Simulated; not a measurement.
## Formation energy of the neutral V_Al in AlP (zinc blende, F-43m): levels of theory

This concerns the formation energy of the neutral V_Al in AlP (zinc blende, F-43m). Reaction: 32 AlP (zinc blende) → cell A + Al (fcc).

A: a supercell of 64 sites of AlP (zinc blende, F-43m) with one empty Al site amid 4 P; an odd number of electrons; spin state with PBE: parallel moments, net moment 1.5 μB a cell. An isolated neutral vacancy would have a whole, odd number of μB; the fractional moment shows partly filled defect levels, so the energies are those of a smeared state, not of a pure spin state.

Method: PAW, neutral cells at 0 K with nuclei at rest, on structures from PBE. The program runs with its PAW set soft_1. Other levels take these structures. The lattices are those relaxed with PBE, so at other levels the solids can be strained, which adds to the spread. Larger cells are relaxed from a start prepared with the learned potential CHGNet till forces fall under 0.03 eV/Å, which some starts already meet. A dispersion term (D3(BJ), or D4 for r2SCAN) was computed beside these levels and is taken off wherever the name lacks it. Space groups of crystals are read within 0.01 Å. Spin states are those reached from the starting moments, not proven ground states. Mesh and cell size may move defect energies by 0.1 eV or more. The value holds for the reservoirs listed; other chemical potentials shift it.

| Method | value (eV) |
|---|---|
| PBE | 5.16 |
| PBE+D3(BJ) | 5.40 |
| LDA | 5.45 |
| PBEsol | ? |

Q: Fill in the missing entries.

A: 
- PBEsol, value (eV): 5.28

The levels shown span 0.29 eV, from PBE (5.16) to LDA (5.45).
